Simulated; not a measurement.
## K: strain along the normal

K (bcc, Im-3m, 70.898 Å³/atom at rest) under an equal strain ε in the (001) plane with the normal axis free, as in a coherent film. PBEsol in a plane-wave DFT program (PAW, default set), 420 eV, 18×18×18 Γ-centred mesh, Fermi-Dirac smearing 0.10 eV; ions are relaxed within the symmetry of each cell.

Here s stands for strain and y for normal strain. The row at zero is the cubic reference cell, which keeps a compressive stress of about 0.01 GPa along the normal. In so soft a metal this is enough to put its y visibly below the curve of the other rows.

| strain (%) | normal strain (%) |
|---|---|
| -1.50 | 2.98 |
| -1.00 | 2.02 |
| -0.50 | 1.08 |
| 0.00 | 0.00 |
| 0.50 | -0.59 |
| 1.00 | -1.39 |
| 1.50 | -2.09 |
| 3.00 | ? |

Task: Fit y against s with a straight line, and predict the withheld value at s = 3.00.

Result: Means: s 0, y 0.287. About the means, the sum of products is -11.850 and the sum of squares of s is 7.0000; the slope is their ratio. Least squares gives y = 0.287 - 1.6929·s. Residuals (row less fit): 0.154, 0.040, -0.053, -0.287, -0.031, 0.016, 0.162; standard error 0.166 (degrees of freedom: 5). The slope, -1.69 ± 0.06, is the elastic response of the normal axis, −2C12/C11 for this plane. At the withheld row, y = 0.287 - 1.6929 × 3.0 = -4.792%. The calculation gives -4.02%, 0.772% above the prediction (11.0 % of the range of y, the withheld value included). The row lies outside the fitted rows, so this is an extrapolation. From the scatter of the fitted rows alone, a prediction at this place has a standard error of 0.259%, so the miss is 3.0 times that.

One order more, fitted to all 13 runs of the series, follows each within 0.19, so the miss is the next term of a smooth law. In a metal these values are sensitive to mesh and smearing; energies are taken to zero smearing, stresses follow the free energy. Rows are the converged runs of the series near zero and its far end; series whose fitted rows scatter by over a few per cent of the range, as at a crossing or softening among them, aren't shown in this form. Most that stay on the fit to the last digits aren't either.
